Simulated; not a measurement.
Input and output of a self-consistent single point for LuP (rocksalt with displaced atoms, P1, 2 atoms in the cell) (unnamed code).

Method: PBEsol, PAW files made with PBE (plane waves; the unnamed code).

The change in words: lattice scaled by 0.98. Reference geometry:
```
CELL_PARAMETERS angstrom
      0.00000     2.76186     2.76186
      2.76186     0.00000     2.76186
      2.76186     2.76186     0.00000
ATOMIC_POSITIONS crystal
  Lu 0.00402 0.99607 0.99382
  P  0.49598 0.50393 0.50618
```

Reference input (self-consistent single point, DFT, PBEsol, plane waves, PAW files made with PBE): kpoints.mp_grid.grid = 7 7 7; hamiltonian.xc = pbesol; hamiltonian.pseudopotentials = {kind: paw} (the program's default PAW files); scf.occupations.method = gaussian; scf.occupations.width = 0.01 Ry. This run's input differs from it in these lines:

```diff
@@ -2,5 +2,5 @@
   lattice:
-    - [0.000000, 2.761855, 2.761855]
-    - [2.761855, 0.000000, 2.761855]
-    - [2.761855, 2.761855, 0.000000]
+    - [0.000000, 2.706618, 2.706618]
+    - [2.706618, 0.000000, 2.706618]
+    - [2.706618, 2.706618, 0.000000]
   atoms:
```

Output, abridged:

```
SCF iter   1: F=—  HF=-15355.403820 eV  |F-HF|=—  |Δ(HF+E_count)|=         —  Δρ=2.88e-2  dr2=2.81e-1  ethr=3.10e-3  ⟨swp⟩=6.4  Hψ=20234  notcnv=0
all-band conjugate gradients solve this SCF's bands
preconditioner: auto → none
SCF iter   2: F=—  HF=-15355.346786 eV  |F-HF|=—  |Δ(HF+E_count)|=   5.70e-2  Δρ=1.35e-2  dr2=3.97e-2  ethr=9.36e-4  ⟨swp⟩=3.1  Hψ=8051  notcnv=0  defer=1
   [... lines left out ...]
SCF iter   4: F=—  HF=-15355.342959 eV  |F-HF|=—  |Δ(HF+E_count)|=   9.74e-4  Δρ=1.85e-3  dr2=9.62e-4  ethr=3.04e-5  ⟨swp⟩=3.0  Hψ=8914  notcnv=0  defer=1
SCF iter   5: F=—  HF=-15355.341974 eV  |F-HF|=—  |Δ(HF+E_count)|=   9.85e-4  Δρ=4.52e-4  dr2=4.98e-5  ethr=3.21e-6  ⟨swp⟩=3.1  Hψ=7785  notcnv=0  defer=1
SCF iter   6: F=—  HF=-15355.341971 eV  |F-HF|=—  |Δ(HF+E_count)|=   2.97e-6  Δρ=6.66e-5  dr2=9.42e-7  ethr=1.66e-7  ⟨swp⟩=2.4  Hψ=6637  notcnv=0  defer=1
SCF iter   7: F=-15355.341971 eV  HF=-15355.341971 eV  |F-HF|=2.34e-8  |Δ(HF+E_count)|=   1.13e-7  Δρ=1.92e-5  dr2=4.67e-8  ethr=3.33e-10  ⟨swp⟩=11.6  Hψ=26076  notcnv=0
SCF 1 converged in 7 iterations: F = -15355.341971 eV  dr2 = 4.67e-8
Free energy (F): -15355.341971 eV
Internal energy: -15355.338413 eV  (E = F + TS)
E sigma→0 (E₀):  -15355.340192 eV
Entropy (-TS):   -0.003558 eV (-1.779 meV/atom)
Fermi energy:    13.181056 eV
--- Forces (eV/Å), atoms counted from 1 ---
  atom   1  Lu     0.38253362     0.08110713    -0.00341785
  atom   2  P     -0.38265091    -0.08113053     0.00341813
--- Stress (GPa, compression-positive) ---
        2.406707      -0.036904       0.001549
       -0.036904       1.954659       0.000329
        0.001549       0.000329       1.933248
  P = ⅓ Tr σ = 2.0982 GPa (20.982 kbar)
  The stress holds the Pulay correction. Without it, at fixed plane waves, as pw.x and ABINIT print it: P = 2.0444 GPa
```

The run converged in 7 iterations. Against the reference run the free energy goes down by 6.1 meV/atom, the pressure goes from -3.44 to 2.10 GPa and the largest force goes from 0.313 to 0.391 eV/Å.

The starting cell comes from a database of computed structures (which also holds hypothetical and non-ambient phases and stackings), without a prior relaxation at this level. Its atoms were displaced at random from the sites of space group no. 225. For this run, on top of that: lattice scaled by 0.98. The unnamed code's pressure includes its estimate of the finite-basis (Pulay) stress. The run gives no clean gap (levels at the Fermi energy touch, overlap or are partly filled at this smearing), which alone does not show that the compound is a metal.

Keys are those of the unnamed code.
